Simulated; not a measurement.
Surface energy of faces of hexagonal (lonsdaleite) Si in PBE and in LDA, in the program (plane waves, PAW). Symmetric slabs relaxed with PBE from ideal cuts in 1x1 cells (the lowest computed cut and spin start of each face; real faces may reconstruct in larger cells); LDA values are single points on them, with the bulk at the same level. No spin-orbit coupling, no U.

```json
[
 {"face": "(0001)", "PBE (J/m²)": "1.62", "LDA (J/m²)": "1.74"},
 {"face": "(10-10)", "PBE (J/m²)": "1.22", "LDA (J/m²)": "1.32"},
 {"face": "(10-11) (2 Si–Si bonds formed)", "PBE (J/m²)": "1.45", "LDA (J/m²)": "1.55"},
 {"face": "(11-20)", "PBE (J/m²)": "1.39", "LDA (J/m²)": "?"},
 {"face": "(11-21)", "PBE (J/m²)": "1.63", "LDA (J/m²)": "1.78"},
 {"face": "(21-30)", "PBE (J/m²)": "1.36", "LDA (J/m²)": "1.48"},
 {"face": "(21-32) (2 Si–Si bonds formed; like top atoms buckled by 0.6 Å)", "PBE (J/m²)": "1.52", "LDA (J/m²)": "1.71"}
]
```

Q: Fit a straight line y = a·x + b by least squares to the 6 complete rows (x: PBE (J/m²); y: LDA (J/m²)).

A: the means are x̄ = 1.4667 and ȳ = 1.5967; Σ(x − x̄)² = 0.12553 and Σ(x − x̄)(y − ȳ) = 0.13943, so a = 1.111 and b = ȳ − a·x̄ = -0.032. The largest residual is 0.054.

Q: What does the line predict for the withheld row, (11-20), and what did the calculation give?

A: the line gives 1.51; the calculation gave 1.51, a miss of 0.00, well within the fitted rows' scatter (residuals up to 0.054).

The program is a code for electronic structure.
